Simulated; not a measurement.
A geometry from early in the relaxation of a constructed model of the (110) surface of bcc W, a cell of two sites (a+b, b-a) surface alloy, In on one W site of the top plane (bottom of the slab: a bare face, its two planes held).

```
CELL_PARAMETERS angstrom
      1.83845     2.59996     0.00000
     -3.67690     2.59996     0.00000
      0.00000     0.00000    27.50000
ATOMIC_POSITIONS crystal
  W  0.50000 0.00000 0.29640
  W  0.00000 0.50000 0.29640
  W  0.00000 0.00000 0.37827
  W  0.50000 0.50000 0.37827
  W  0.50000 0.00000 0.46015
  W  0.00000 0.50000 0.46015
  W  0.00000 0.00000 0.54203
  W  0.50000 0.50000 0.54203
  W  0.50000 0.00000 0.62391
  W  0.00000 0.50000 0.62391
  In 0.00000 0.00000 0.70360
  W  0.50000 0.50000 0.70360
```

Set-up: 12 atoms, 11.2 Å thick at the start with caps and adatoms (thin: gaps and levels are the slab's own); mesh 12x8x1; 0.1 eV smearing; dipole correction on; one frame; held to the start's symmetry, so lower structures may exist; no spin, no spin-orbit, no U.

Which of the free atoms feel forces over three tenths of the largest in PBE, and what are they? Held atoms (counted from 1): 1, 2, 3, 4.



| atom | Fx (eV/Å) | Fy | Fz |
|---|---|---|---|
| In11 | 0.00 | 0.00 | 2.91 |
| W9 | 0.00 | 0.00 | -2.77 |
| W12 | 0.00 | 0.00 | -1.09 |
